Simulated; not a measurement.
# A computed series for SnSb: element substitutions

The reference is SnSb in the rock salt structure (space group Fm-3m, No. 225; a = 6.0867 Å).

Each row replaces one element on all its sites; cell and atoms are relaxed.

The values are results of PBEsol (plane waves to 420 eV, PAW, scalar-relativistic without spin-orbit coupling), not measurements.

```
case        density  shortest interatomic distance
-------  ----------  -----------------------------
base     7.08 g/cm³                        3.043 Å
Sn → C   7.84 g/cm³                        2.420 Å
Sn → Ge  6.86 g/cm³                        2.865 Å
Sb → P   5.93 g/cm³                        2.757 Å
```

Whether these cells are dynamically stable was not tested. As relaxed here, SbC is a hypothetical phase, not in the database extracts checked. For GeSb and SnP in this form, whether it has been made was not checked. All final runs are without spin polarisation. An odd electron count without spin: SbC, SnSb, GeSb and SnP.

The program is a quantum-chemistry and plane-wave code.
